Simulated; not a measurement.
Step 10 of a relaxation of a melt-quenched model of amorphous Al32O50H4 on rock-salt TaN (001). It is a model cell: composition and starting density were chosen by hand.

```
Al16Ta16H2N16O25
1.0
    8.83435     0.00000     0.00000
    0.00000     8.83435     0.00000
    0.00000     0.00000    21.11777
N Ta Al O H
32 32 32 50 4
Direct
  0.25891   0.00968   0.01243
  0.00014   0.26324   0.00554
  0.24290   0.51126   0.00636
  0.00385   0.76389   0.01181
  0.75509   0.01253   0.00761
  0.49410   0.26098   0.00903
  0.74384   0.51595   0.00903
  0.50422   0.76185   0.01257
  0.25815   0.25021   0.12628
  0.01822   0.00890   0.12292
  0.23808   0.74580   0.12301
  0.00931   0.50583   0.12538
  0.75766   0.24954   0.12589
  0.51949   0.01234   0.12617
  0.73958   0.74761   0.12061
  0.50915   0.51091   0.12569
  0.24039   0.01237   0.21969
  0.01455   0.24261   0.21899
  0.25808   0.51177   0.22307
  0.02186   0.74128   0.22373
  0.74386   0.00985   0.21943
  0.51491   0.24982   0.22271
  0.75613   0.50710   0.22187
  0.52260   0.74690   0.22215
  0.25016   0.23910   0.35569
  0.01766   0.00165   0.34164
  0.26349   0.73933   0.33093
  0.00760   0.50757   0.34459
  0.74624   0.24076   0.33769
  0.52257   0.99036   0.33111
  0.76100   0.74794   0.33197
  0.50451   0.49088   0.34098
  0.99660   0.00775   0.01783
  0.24113   0.27078   0.02090
  0.99158   0.51896   0.01683
  0.25805   0.75050   0.01960
  0.51450   0.00653   0.02306
  0.75944   0.26317   0.01734
  0.49787   0.51541   0.01898
  0.75039   0.76457   0.01821
  0.00335   0.25773   0.11395
  0.26795   0.99634   0.11731
  0.99159   0.76129   0.11764
  0.25864   0.50053   0.11421
  0.50466   0.26119   0.11419
  0.76725   0.99926   0.11589
  0.49223   0.76119   0.11809
  0.75907   0.49980   0.11434
  0.99781   0.99469   0.22991
  0.25980   0.25538   0.23083
  0.00418   0.49331   0.23300
  0.27055   0.76622   0.22649
  0.49341   0.99605   0.22780
  0.76753   0.25914   0.23186
  0.50504   0.49793   0.23286
  0.77136   0.75911   0.22637
  0.99923   0.25704   0.32686
  0.26304   0.99541   0.32423
  0.02093   0.75100   0.32628
  0.25399   0.48150   0.32728
  0.49271   0.25253   0.32625
  0.77692   0.98418   0.32059
  0.50231   0.73146   0.32429
  0.75688   0.50984   0.32918
  0.83603   0.06279   0.56492
  0.81739   0.55301   0.69561
  0.78637   0.25546   0.84708
  0.63055   0.32194   0.67461
  0.29323   0.46121   0.51923
  0.05568   0.77929   0.72523
  0.60831   0.62413   0.48082
  0.00449   0.37031   0.60657
  0.27062   0.99405   0.92327
  0.49838   0.27212   0.91705
  0.64328   0.79512   0.62636
  0.33334   0.60531   0.87562
  0.96311   0.92720   0.45147
  0.46371   0.16284   0.76908
  0.46790   0.79396   0.74411
  0.52583   0.97562   0.41956
  0.60455   0.93516   0.86511
  0.95882   0.71140   0.57790
  0.95785   0.98309   0.84756
  0.20710   0.20895   0.44147
  0.27400   0.81212   0.46931
  0.75865   0.20082   0.43046
  0.97581   0.58786   0.83521
  0.97227   0.48703   0.45051
  0.17916   0.08827   0.55842
  0.29410   0.76827   0.60060
  0.16790   0.28177   0.84506
  0.33856   0.28726   0.63941
  0.53345   0.26327   0.51783
  0.59540   0.48655   0.80528
  0.76624   0.99616   0.71143
  0.12771   0.12835   0.71447
  0.07670   0.31830   0.69488
  0.52322   0.28507   0.60325
  0.82015   0.38859   0.64546
  0.17995   0.42878   0.45096
  0.76976   0.98818   0.42643
  0.54469   0.28961   0.82823
  0.28001   0.22585   0.91148
  0.72926   0.19221   0.51861
  0.31852   0.22285   0.51742
  0.24788   0.15626   0.78391
  0.48410   0.03308   0.91857
  0.98189   0.58702   0.74184
  0.98246   0.20897   0.83159
  0.07632   0.76274   0.43680
  0.99354   0.79519   0.81686
  0.77072   0.54581   0.43743
  0.97706   0.98489   0.72111
  0.25061   0.81602   0.75067
  0.44553   0.76950   0.65635
  0.49522   0.76651   0.43411
  0.24625   0.10564   0.64494
  0.99836   0.17166   0.58740
  0.97110   0.52446   0.54236
  0.79379   0.46736   0.83004
  0.54518   0.18485   0.43326
  0.17182   0.48988   0.84250
  0.70032   0.78348   0.90606
  0.31691   0.98681   0.42499
  0.28572   0.78231   0.91072
  0.28338   0.92110   0.54655
  0.48245   0.96480   0.79614
  0.21575   0.41305   0.59789
  0.11065   0.75109   0.63794
  0.08124   0.07670   0.47957
  0.28290   0.65883   0.52881
  0.67161   0.16689   0.72869
  0.42818   0.30838   0.71205
  0.70986   0.26230   0.92307
  0.49459   0.45780   0.49778
  0.06483   0.99931   0.91604
  0.46625   0.64470   0.80795
  0.47291   0.48715   0.91367
  0.72548   0.98912   0.62722
  0.94067   0.28857   0.42814
  0.66988   0.82210   0.72456
  0.62394   0.73345   0.54858
  0.76563   0.03805   0.83847
  0.82382   0.69758   0.63947
  0.63861   0.49833   0.72266
  0.91678   0.88383   0.53572
  0.23858   0.84624   0.79494
  0.67774   0.67622   0.89677
  0.06394   0.40565   0.72333
  0.97018   0.56463   0.91920
```

Computed with PBE, scalar-relativistic without spin-orbit coupling (plane waves to 420 eV, PAW). Sampling: a 2×2×1 Γ-centred mesh; Fermi-Dirac width 0.1 eV; no spin polarisation.

Question: List the forces that the calculation returns.

Answer: 
```
atom     Fx     Fy     Fz
----  -----  -----  -----
N1     0.01   0.00   0.01
N2     0.00   0.01  -0.02
N3    -0.01   0.02   0.00
N4     0.02   0.00  -0.02
N5     0.01   0.00   0.01
N6    -0.01   0.00   0.00
N7     0.01   0.03   0.00
N8     0.02   0.00  -0.01
N9     0.00  -0.02   0.01
N10    0.01   0.01   0.00
N11    0.00   0.01  -0.01
N12    0.01   0.02   0.00
N13   -0.01  -0.02   0.02
N14   -0.01   0.00   0.01
N15   -0.02  -0.02  -0.03
N16    0.02   0.00   0.01
N17    0.00   0.00  -0.01
N18   -0.02   0.00   0.00
N19    0.00  -0.02   0.02
N20    0.00   0.00   0.02
N21    0.01   0.00   0.00
N22   -0.02   0.00   0.01
N23    0.00   0.01  -0.01
N24   -0.01   0.01   0.01
N25    0.00  -0.01   0.01
N26   -0.01   0.00  -0.02
N27    0.00   0.01   0.01
N28    0.00   0.00  -0.01
N29    0.01  -0.01   0.01
N30    0.01   0.00   0.00
N31    0.01   0.01  -0.01
N32    0.00   0.02   0.01
Ta33  -0.01   0.00   0.00
Ta34  -0.01  -0.02  -0.02
Ta35  -0.03   0.00   0.03
Ta36   0.00  -0.01   0.02
Ta37   0.00  -0.02  -0.01
Ta38   0.01   0.01   0.01
Ta39   0.01   0.02   0.02
Ta40   0.03   0.00   0.05
Ta41   0.00   0.03   0.00
Ta42  -0.01   0.01   0.00
Ta43   0.00  -0.01   0.00
Ta44  -0.01  -0.02   0.00
Ta45  -0.01   0.02   0.00
Ta46   0.02  -0.03   0.03
Ta47   0.02   0.01   0.01
Ta48  -0.01  -0.02   0.00
Ta49   0.03  -0.01  -0.03
Ta50   0.01  -0.02   0.01
Ta51   0.00   0.02   0.02
Ta52  -0.01  -0.03  -0.02
Ta53   0.01   0.03   0.00
Ta54  -0.01   0.00  -0.03
Ta55   0.02   0.01  -0.01
Ta56   0.00  -0.01  -0.03
Ta57   0.00   0.01  -0.02
Ta58  -0.01  -0.02   0.01
Ta59   0.00   0.02  -0.02
Ta60   0.02   0.01  -0.02
Ta61   0.00  -0.01   0.03
Ta62  -0.02   0.00   0.01
Ta63   0.00  -0.01   0.00
Ta64   0.01  -0.02  -0.02
Al65   0.01   0.01   0.00
Al66   0.01   0.00  -0.02
Al67   0.00   0.00   0.00
Al68  -0.01   0.01   0.00
Al69   0.01  -0.01   0.01
Al70   0.00  -0.01   0.01
Al71  -0.01   0.00  -0.01
Al72   0.01   0.01   0.01
Al73   0.01  -0.01   0.00
Al74   0.01  -0.03   0.01
Al75   0.00   0.00   0.01
Al76   0.01   0.05   0.01
Al77  -0.03  -0.02   0.02
Al78   0.01   0.01   0.02
Al79   0.02   0.00   0.00
Al80  -0.01   0.01   0.01
Al81  -0.02   0.04  -0.01
Al82   0.01  -0.01   0.00
Al83   0.01   0.01  -0.01
Al84  -0.08   0.06   0.01
Al85   0.02  -0.01  -0.02
Al86   0.03   0.01   0.03
Al87  -0.07   0.00  -0.01
Al88  -0.01   0.01  -0.01
Al89   0.02   0.00   0.00
Al90  -0.01   0.01   0.01
Al91   0.00  -0.01   0.02
Al92  -0.01   0.00   0.00
Al93  -0.01   0.01  -0.01
Al94   0.04   0.00  -0.01
Al95   0.00   0.00   0.00
Al96  -0.01   0.00   0.00
O97   -0.01   0.01  -0.03
O98    0.01  -0.01   0.00
O99   -0.01  -0.01  -0.01
O100   0.03   0.01  -0.01
O101   0.01   0.00   0.00
O102  -0.01   0.02   0.00
O103  -0.03   0.01  -0.01
O104   0.00  -0.01  -0.01
O105  -0.02   0.01  -0.02
O106   0.00   0.01  -0.01
O107  -0.02   0.02   0.00
O108  -0.01  -0.01  -0.01
O109   0.01  -0.02   0.00
O110   0.00  -0.02   0.01
O111  -0.01   0.01   0.01
O112   0.00   0.00   0.00
O113   0.00   0.00   0.00
O114  -0.03   0.00  -0.01
O115   0.00  -0.01   0.00
O116   0.02   0.00  -0.01
O117   0.00   0.01   0.00
O118   0.00   0.00  -0.01
O119   0.01  -0.01  -0.01
O120  -0.01  -0.01   0.01
O121   0.00   0.00  -0.01
O122   0.02   0.00  -0.02
O123  -0.02  -0.73  -0.18
O124  -0.01   0.00  -0.01
O125   0.00  -0.03  -0.01
O126  -0.01   0.00   0.01
O127   0.00  -0.04  -0.03
O128   0.00   0.01  -0.01
O129   0.01   0.00   0.00
O130   0.01  -0.03   0.00
O131   0.00   0.00  -0.01
O132   0.00   0.01   0.00
O133   0.00  -0.01  -0.01
O134  -0.01   0.01   0.00
O135   0.00   0.00   0.01
O136  -0.02   0.00   0.00
O137  -0.02  -0.03   0.00
O138   0.01   0.04  -0.03
O139   0.00   0.00  -0.01
O140   0.02  -0.01   0.01
O141   0.00   0.01  -0.01
O142   0.00  -0.01   0.00
O143   0.02   0.01   0.00
O144   0.00   0.01   0.01
O145   0.01  -0.01   0.01
O146  -0.01   0.01   0.01
H147   0.02   0.00   0.01
H148   0.04   0.62   0.22
H149   0.01   0.01   0.02
H150   0.00   0.01   0.04
```
(forces in eV/Å)
